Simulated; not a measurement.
BaAl4 (I4/mmm, No. 139) was calculated with r²SCAN+rVV10 (plane waves, PAW).

Run with plane-wave cutoff 560 eV, 18×18×18 k mesh, Fermi–Dirac smearing 0.05 eV, scalar-relativistic PAW data made under PBE.

Properties against volume:

Shape and atoms are relaxed at each volume.

| V (Å³/atom) | P (GPa) | c (Å) | a (Å) |
|---|---|---|---|
| 22.487 | 2.47 | 11.180 | 4.485 |
| 22.955 | 1.18 | 11.241 | 4.519 |
| 23.424 | 0.01 | 11.301 | 4.553 |
| 23.892 | -1.05 | 11.363 | 4.585 |
| 24.361 | -2.01 | 11.424 | 4.618 |

Note: the bulk modulus comes from volumes at which shape and atoms were relaxed.
